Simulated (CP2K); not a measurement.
Troubleshooting CP2K: a failed run on Ag3AuSe2 (I4_132, 24 atoms in the cell). The aim is a self-consistent single point with DFT PBEsol, GPW, DZVP-MOLOPT-SR-GTH basis, GTH-PBE potentials (GTH_POTENTIALS).

Cell that was meant: a = 8.6910 Å, b = 8.6910 Å, c = 8.6910 Å, α = 109.47°, β = 109.47°, γ = 109.47°.

Part of the input:

```
    &END COORD
    &KIND Ag
      BASIS_SET DZVP-MOLOPT-SR-GTH
      POTENTIAL GTH_PBE-q11
    &END KIND
    &KIND Se
      BASIS_SET DZVP-MOLOPT-SR-GTH
```

Output, abridged:

```
 GLOBAL| Method name                                                        CP2K
 GLOBAL| Project name                                                        run
 GLOBAL| Run type                                                   ENERGY_FORCE

 CELL| Volume [angstrom^3]:                                           505.337893
 CELL| Vector a [angstrom]:       8.691     0.000     0.000   |a| =     8.690963
 CELL| Vector b [angstrom]:      -2.897     8.194     0.000   |b| =     8.690964
 CELL| Vector c [angstrom]:      -2.897    -4.097     7.096   |c| =     8.690963
 CELL| Angle (b,c), alpha [degree]:                                   109.471217
 CELL| Angle (a,c), beta  [degree]:                                   109.471222
 CELL| Angle (a,b), gamma [degree]:                                   109.471222
 CELL| Numerically orthorhombic:                                              NO
 CELL| Periodicity                                                           XYZ

 *******************************************************************************
 *   ___                                                                       *
 *  /   \                                                                      *
 * [ABORT]                                                                     *
 *  \___/      An invalid potential type <GTH_PBE-q11> was specified for the   *
 *    |                               atomic kind <Ag                          *
 *  O/|                                                                        *
 * /| |                                                                        *
 * / \                                                    qs_kind_types.F:2685 *
 *******************************************************************************

 ===== Routine Calling Stack =====

            3 read_qs_kind
            2 create_qs_kind_set
            1 CP2K
Abort(1) on node 0 (rank 0 in comm 0): application called MPI_Abort(MPI_COMM_WORLD, 1) - process 0
```

Problem. Read the log: what does the program object to, and what is the fix?

Solution. The fault is a basis or potential name that is not in the library file. The name must match an entry for that element. To fix it, correct the name. The program stopped before any SCF iteration.

The sound input it was made from differs as follows (other fixes are possible):
```diff
-      POTENTIAL GTH_PBE-q11
+      POTENTIAL GTH-PBE-q11
```

With that input, the run converged in 17 iterations: free energy E − TS -17731.8778 eV; Fermi level (on the code's own zero) 5.94 eV; pressure -1.05 GPa; largest force (vector length) 0.444 eV/Å (DFT PBEsol, GPW, DZVP-MOLOPT-SR-GTH basis, GTH-PBE potentials (GTH_POTENTIALS)).

On the sound input: the starting cell comes from a database of computed structures (which also holds hypothetical and non-ambient phases and stackings), without a prior relaxation at this level. Values carry the incompleteness of an atom-centred basis. The potentials were made for another functional than the one used. The run gives no clean gap (levels at the Fermi energy touch, overlap or are partly filled at this smearing), which alone does not show that the compound is a metal.
